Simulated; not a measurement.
**How far PBE and r2SCAN part for Rh, uniaxial strain ε_xx = +3.24 %**

Base system: Rh in the fcc (Cu type) structure (space group Fm-3m, No. 225; a = 3.8320 Å; relaxed with 0.1 eV smearing). Axes: x, y, z lie along the cube axes.

(Cell as relaxed with PBE.)

Levels (PAW): PBE (420 eV, no SOC); r2SCAN (500 eV, spin-orbit coupling left out).

Each level relaxes its own structure.

```tsv
base	PBE	r2SCAN
volume per atom	14.07 Å³	13.73 Å³
lattice parameter a	3.832 Å	3.802 Å
band gap	zero	zero
```

Perturbation: the cell is stretched by 3.24 % along x with no lateral relaxation; the atoms relax in the strained cell.

```json
[
 {"quantity": "pressure (mean of the normal stresses, compression positive)", "PBE": "-7.3 GPa", "r2SCAN": "?"},
 {"quantity": "energy relative to the base (free energy F)", "PBE": "+17 meV/atom", "r2SCAN": "?"},
 {"quantity": "shortest interatomic distance", "PBE": "2.710 Å", "r2SCAN": "?"}
]
```

Predict the r2SCAN column.


- pressure (mean of the normal stresses, compression positive), r2SCAN: -8.1 GPa
- energy relative to the base (free energy F), r2SCAN: +19 meV/atom
- shortest interatomic distance, r2SCAN: 2.688 Å

PBE's pressure lies 0.74 GPa above r2SCAN's; PBE's energy relative to the base lies 1.1 meV/atom below r2SCAN's; PBE's shortest interatomic distance lies 0.022 Å above r2SCAN's (0.8 %). Neither level is exact; r2SCAN is the comparison here, not a measurement.

Whether these cells are dynamically stable was not tested. The final runs are not spin-polarised. Rh lies near a magnetic instability that expansion can trigger; it was not tested.
